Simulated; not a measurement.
Cell and atoms of amorphous Si24O12C12N20H8: The frame is taken from the quench, at a set temperature of 300 K (mean kinetic temperature of the stretch 392 K), run with the CHGNet potential and a short-range wall. O and N atoms were pushed apart under 1.9 Å during the dynamics, to hinder bonds among them. The volume is set by the preparation, not predicted. It is a model cell: composition and starting density were chosen by hand, and all elements were melted together. Levels lie close to the Fermi energy in this frame, and no moments were tried. The stretch lasted under a few ps.

```xyz
76
Lattice="9.7868 0.0000 0.0000 0.0000 9.7868 0.0000 0.0000 0.0000 9.7868" Properties=species:S:1:pos:R:3 pbc="T T T"
Si     8.2569     5.3266     6.8468
Si     3.3454     1.6134     8.5077
Si     5.6086     6.6906     7.0585
Si     3.1314     5.3794     6.9335
Si     4.2802     5.4446     9.6330
Si     7.9322     0.7192     9.4059
Si     6.9041     8.1007     2.3794
Si     3.0931     0.1554     5.9517
Si     7.5065     2.6768     7.8830
Si     5.1778     9.6421     7.9108
Si     8.1557     4.6144     0.5393
Si     9.4286     7.2789     1.3046
Si     1.7549     6.0185     2.9281
Si     2.9004     1.2797     3.1130
Si     4.7117     9.6533     1.2161
Si     5.7984     2.6864     1.6054
Si     6.6452     5.5759     4.3279
Si     4.1954     7.0171     4.3844
Si     0.7529     2.2560     7.3165
Si     3.8853     4.2142     3.9391
Si     7.5108     2.9375     4.8588
Si     0.2263     1.2940     4.4401
Si     0.2387     7.2164     7.2288
Si     7.8102     0.5514     6.8418
O      9.1172     9.7659     4.4400
O      9.0223     2.5577     4.2275
O      3.2954     0.3791     1.7600
O      3.6379     0.4693     4.3703
O      7.1855     6.5000     7.4660
O      3.2911     2.8515     3.1717
O      1.2509     1.1761     3.1285
O      4.2544     0.1495     9.3274
O      1.7401     1.8424     8.6099
O      5.8081     1.0287     1.7578
O      7.9497     4.2943     8.1453
O      1.1119     1.3815     5.8678
C      5.3043     7.8403     1.2253
C      0.9927     4.0793     6.8059
C      8.9898     7.9095     5.8008
C      6.8808     2.2463     9.6327
C      0.2971     5.3412     7.0805
C      4.5518     3.6329     0.4349
C      3.5393     8.2677     6.6013
C      6.1911     2.9137     3.5720
C      1.8431     4.0684     5.5443
C      8.6873     9.2258     5.6775
C      0.8406     4.1307     1.1363
C      8.2660     5.8225     1.9198
N      4.6061     5.4620     7.8478
N      3.0915     7.0857     5.9712
N      5.6907     6.5858     5.2078
N      6.8247     0.0001     8.0815
N      9.0274     1.3966     8.0024
N      3.4678     5.8070     3.3808
N      4.8118     8.2323     7.1129
N      7.7780     4.7341     5.3093
N      7.2879     6.3198     2.8270
N      1.4973     4.5482     2.0738
N      8.2816     8.6325     1.3795
N      3.2261     4.0903     5.5794
N      7.1851     3.1246     0.8331
N      1.1495     7.3928     2.2151
N      7.1821     2.0831     6.2866
N      3.9394     2.8960     9.3912
N      5.1544     6.7147     0.6559
N      9.6861     3.7720     0.4107
N      5.6229     4.2054     3.9261
N      4.0789     1.0814     7.0734
H      1.8778     7.7756     1.6210
H      7.8815     8.8009     0.4881
H      5.3933     2.1560     3.9144
H      9.5252     7.6832     8.5709
H      1.1612     4.0263     4.6113
H      9.1752     7.4602     4.8423
H      4.2360     8.1915     3.5872
H      2.8127     5.7486     9.5161
```

Method: PBE, scalar-relativistic without spin-orbit coupling (plane waves to 420 eV, PAW). Sampling: the zone centre alone; Fermi-Dirac width 0.02 eV; no spin polarisation. One k-point is coarse where levels lie close to the Fermi energy, as here: forces can move by some tenths of an eV/Å on a denser mesh.

**Question.** What static pressure (without the ions' kinetic part) does the frame have on this sampling and cutoff?

**Answer.** 2.15 GPa

**Question.** What forces act on the atoms?

**Answer.** 
| atom | Fx | Fy | Fz |
|---|---|---|---|
| Si1 | -0.52 | 0.22 | 0.15 |
| Si2 | 0.91 | 0.87 | 1.41 |
| Si3 | 0.55 | -1.58 | -1.55 |
| Si4 | -0.54 | 0.42 | -0.57 |
| Si5 | 0.56 | 1.04 | -0.21 |
| Si6 | 0.02 | 0.97 | 0.41 |
| Si7 | -0.68 | -0.97 | 0.67 |
| Si8 | 0.57 | -0.04 | 0.02 |
| Si9 | 0.14 | 1.53 | 2.48 |
| Si10 | -0.44 | 1.92 | -0.04 |
| Si11 | -0.12 | -1.00 | 1.22 |
| Si12 | -1.28 | -0.74 | -0.89 |
| Si13 | 0.61 | -2.79 | 1.73 |
| Si14 | -0.70 | -1.21 | -0.24 |
| Si15 | 0.87 | -0.14 | -0.51 |
| Si16 | 0.13 | -0.09 | 2.22 |
| Si17 | 1.08 | -1.53 | -2.08 |
| Si18 | -1.06 | -0.78 | 2.97 |
| Si19 | -1.58 | -0.31 | 1.35 |
| Si20 | 1.22 | -0.20 | 0.12 |
| Si21 | 1.76 | 1.69 | -0.89 |
| Si22 | 0.79 | 1.13 | -1.78 |
| Si23 | 1.20 | -0.60 | -1.16 |
| Si24 | 1.92 | -0.54 | -1.38 |
| O25 | -1.18 | -1.16 | 0.29 |
| O26 | -0.03 | 0.01 | 0.39 |
| O27 | -1.75 | 1.34 | 1.72 |
| O28 | -1.18 | 0.38 | 0.71 |
| O29 | -0.28 | 0.27 | -0.34 |
| O30 | 0.71 | 0.49 | -0.04 |
| O31 | 0.16 | 0.23 | 1.42 |
| O32 | 0.35 | -0.20 | -0.16 |
| O33 | 0.37 | -0.80 | -1.19 |
| O34 | -1.79 | -2.75 | -0.16 |
| O35 | -0.74 | -2.05 | -0.25 |
| O36 | 0.44 | 0.14 | 0.52 |
| C37 | 1.82 | 2.49 | 0.22 |
| C38 | 1.54 | 1.02 | 0.22 |
| C39 | 0.70 | -0.62 | 1.47 |
| C40 | 0.95 | -1.90 | -3.81 |
| C41 | -0.96 | 0.79 | -0.58 |
| C42 | -0.25 | 0.27 | 1.08 |
| C43 | -1.90 | -1.14 | -2.80 |
| C44 | -2.00 | -1.20 | -0.79 |
| C45 | -1.99 | 0.05 | -0.22 |
| C46 | -0.47 | 0.27 | -0.76 |
| C47 | -2.03 | 0.40 | 0.16 |
| C48 | 0.12 | 0.30 | 0.60 |
| N49 | 1.18 | 1.20 | 0.16 |
| N50 | 1.05 | -1.12 | -0.68 |
| N51 | -1.91 | 1.49 | 1.00 |
| N52 | 0.44 | -0.36 | 0.66 |
| N53 | -0.41 | 1.06 | -1.93 |
| N54 | -0.85 | -0.10 | -0.63 |
| N55 | 1.23 | -0.26 | 1.58 |
| N56 | -0.53 | -1.58 | -0.04 |
| N57 | 0.55 | 0.45 | -0.04 |
| N58 | 0.70 | 0.00 | -0.44 |
| N59 | 1.15 | -1.15 | 3.15 |
| N60 | -1.59 | 0.64 | -0.13 |
| N61 | 2.21 | 3.96 | -0.32 |
| N62 | -0.58 | 0.90 | -0.82 |
| N63 | -0.34 | -0.23 | 0.13 |
| N64 | -0.26 | -0.05 | -1.04 |
| N65 | -1.16 | -1.70 | -0.82 |
| N66 | 1.56 | 0.46 | -0.03 |
| N67 | -2.20 | 1.36 | 0.10 |
| N68 | 0.20 | -0.43 | -0.05 |
| H69 | 0.41 | 0.88 | -0.24 |
| H70 | -0.32 | -0.33 | -1.44 |
| H71 | 1.48 | 0.38 | 0.08 |
| H72 | 0.34 | 0.04 | 0.50 |
| H73 | 1.36 | 0.37 | 0.73 |
| H74 | 0.70 | -0.39 | -0.64 |
| H75 | -0.11 | 0.85 | -0.20 |
| H76 | -0.35 | -0.23 | 0.25 |
(forces in eV/Å)
